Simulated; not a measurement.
Evanescent states of BN (P6_3/mmc, 4 atoms a cell, 9.0 Å³ an atom) along the normal of (111)

All values below come from r2SCAN (plane waves, PAW).

The gap is the functional's own. No spin-orbit coupling. Mid-gap values are interpolated on the energy grid.

Energies count from the valence-band top; κ is the least over a 8×6 mesh across the current.

```csv
E (eV),κ (1/Å),where
0.11,0.119,off Γ
0.33,0.204,off Γ
0.55,0.253,off Γ
0.77,0.289,off Γ
0.99,0.317,off Γ
1.21,…,off Γ
1.43,…,off Γ
1.65,…,off Γ
1.87,…,off Γ
2.09,…,off Γ
2.31,…,off Γ
2.53,…,off Γ
2.75,…,off Γ
2.97,…,off Γ
3.19,…,off Γ
3.41,…,off Γ
3.63,…,off Γ
3.85,0.276,off Γ
4.07,0.243,off Γ
4.29,0.204,off Γ
4.51,0.154,off Γ
4.73,0.071,off Γ
```

Problem. Fill in the missing entries.

Solution. 
- 1.21, κ (1/Å): 0.338
- 1.43, κ (1/Å): 0.354
- 1.65, κ (1/Å): 0.367
- 1.87, κ (1/Å): 0.376
- 2.09, κ (1/Å): 0.381
- 2.31, κ (1/Å): 0.379
- 2.53, κ (1/Å): 0.377
- 2.75, κ (1/Å): 0.372
- 2.97, κ (1/Å): 0.365
- 3.19, κ (1/Å): 0.354
- 3.41, κ (1/Å): 0.333
- 3.63, κ (1/Å): 0.306
